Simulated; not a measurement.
GaAs (F-43m), the program with PBEsol with spin-orbit coupling, rigid bands: N_v = 1.19e19 cm⁻³ at 300 K and a hole conductivity mass of 0.412 mₑ.

**Question.** For 1e17 holes per cm³ at 300 K, place the Fermi level, estimate the Seebeck coefficient of a parabolic band with constant τ, and give mobility and conductivity for τ = 5 fs.

**Answer.** The level lies k_BT ln(N_v/p) = 0.124 eV above the valence-band maximum. S ≈ +(k_B/e)[ln(N_v/p) + 5/2] = 627 μV/K, against 629 μV/K from the full bands (mean over directions). μ = eτ/m = 21.3 cm²/(V·s) and σ = peμ = 0.342 S/cm. τ is assumed, not computed.

Band transport and this doping are assumed; polarons and phonon drag are left out.
